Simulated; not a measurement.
A structure of rock-salt HfN (1 1 1) on 4H silicon carbide (0 0 1) (film strained to the substrate, started from cuts of the bulks and a machine-learned relaxation; slabs Si8C8 and Hf4N4, which can lie off the formulas) off equilibrium:

```xyz
24
Lattice="3.0941 0.0000 -0.0120 1.5470 2.6796 0.0722 -1.4119 0.0276 31.2447" Properties=species:S:1:pos:R:3 pbc="T T T"
Si    -0.1355     0.2274     4.0874
Si    -0.0495     0.2467     9.1458
Si     1.4733     1.1260     6.6368
Si     2.8956     2.0063     1.6053
C     -0.0798     0.2420     5.9683
C     -0.2060     0.2313     0.7429
C      1.4947     1.1486     8.5277
C      2.9492     2.0227     3.4603
Si    -0.0819     0.1624    14.2079
Si    -0.1322    -0.0909    19.2424
Si     1.4435     0.9213    16.7525
Si     3.0428     2.0327    11.7189
C     -0.1024     0.0541    16.1067
C     -0.0510     0.2620    11.0383
C      1.4163     0.8244    18.6562
C      3.0130     1.9697    13.6135
Hf    -0.1496     1.5664    22.2396
Hf     1.4253     2.3230    25.0227
Hf     1.4515     0.3999    27.6993
Hf    -0.0807     1.1950    30.4620
N      1.3964     2.5053    21.0846
N      1.4089     0.6081    23.6028
N     -0.1033     1.3537    26.3869
N      1.4593     2.1293    29.1445
```

These are PBE (plane waves to 420 eV, PAW) values and carry that method's errors. Scalar-relativistic, without spin–orbit coupling; the runs are not spin-polarised. Its k-point mesh 12×12×1, Fermi–Dirac width 0.05 eV.

Question: What forces act on the atoms (eV/Å, in the order given), and what is the pressure?

Answer: 
```csv
atom,Fx,Fy,Fz
Si1,0.006,0.020,-0.406
Si2,-0.050,0.000,0.012
Si3,-0.020,0.062,-0.153
Si4,0.053,0.117,-1.891
C5,-0.078,-0.040,0.078
C6,0.066,0.057,2.783
C7,-0.035,-0.044,0.079
C8,0.016,0.038,0.743
Si9,-0.018,-0.119,0.139
Si10,0.022,-0.010,0.703
Si11,-0.032,0.007,0.316
Si12,-0.061,-0.087,0.001
C13,0.023,0.027,-0.393
C14,-0.023,-0.151,-0.053
C15,0.030,0.047,-0.338
C16,0.026,-0.059,0.007
Hf17,0.050,-0.016,1.074
Hf18,0.011,-0.008,-0.146
Hf19,0.006,0.016,0.594
Hf20,-0.022,0.016,-1.316
N21,0.044,-0.054,-0.778
N22,0.058,-0.089,-0.410
N23,-0.071,0.126,-0.134
N24,-0.002,0.143,-0.511
```

Pressure: 4.06 GPa.
